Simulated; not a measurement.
This input is the reference run, LiCl in the rock salt structure (space group Fm-3m, No. 225), computed with PBE/PAW, scalar-relativistic without spin-orbit coupling, earlier PAW set:

Input:
```yaml
crystal:
  lattice:
    - [0, 2.5753069411, 2.5753069411]
    - [2.5753069411, 0, 2.5753069411]
    - [2.5753069411, 2.5753069411, 0]
  atoms:
    - { symbol: Li, position: [0, 0, 0] }
    - { symbol: Cl, position: [0.5, 0.5, 0.5] }
basis: { ecutwfc: 420, ecutrho_ratio: 4, xc_grid: 2, fft_grid_basis: typed }
kpoints: { mp_grid: { grid: [11, 11, 11] } }
hamiltonian:
  xc: pbe
  dispersion: none
  pseudopotentials: { paw: { folder: ./paw }, kind: paw }
scf: { occupations: { method: fermi_dirac, width: 0.05 }, convergence: { dr2_threshold: 0.0000000002 } }
output: { forces: true, stress: true }
```

Problem. Write the input for this change: a free-standing slab of 2 layers (4 atoms, 2 a layer) is cut normal to the z axis, with 15 Å of vacuum and the in-plane cell held at bulk.

Solution. 
Input:
```yaml
crystal:
  lattice:
    - [3.6420340034, 0, 0]
    - [0, 3.6420340034, 0]
    - [0, 0, 17.5753069411]
  atoms:
    - { symbol: Li, position: [0.25, -0.25, 0.4267350792] }
    - { symbol: Cl, position: [0.75, 0.25, 0.4267350792] }
    - { symbol: Li, position: [0.75, -0.75, 0.5732649208] }
    - { symbol: Cl, position: [1.25, -0.25, 0.5732649208] }
basis: { ecutwfc: 420, ecutrho_ratio: 4, xc_grid: 2, fft_grid_basis: typed }
kpoints: { mp_grid: { grid: [9, 9, 1] } }
hamiltonian:
  xc: pbe
  dispersion: none
  pseudopotentials: { paw: { folder: ./paw }, kind: paw }
scf: { occupations: { method: fermi_dirac, width: 0.05 }, convergence: { dr2_threshold: 0.0000000004 } }
relax: { f_tol: 0.01, max_steps: 50 }
output: { forces: true, stress: true }
checkpoint: { write: state.ck, write_every: 1000 }
```
This is the input that was run; other choices of cell and start would serve too.

Stability against distortions was not tested.
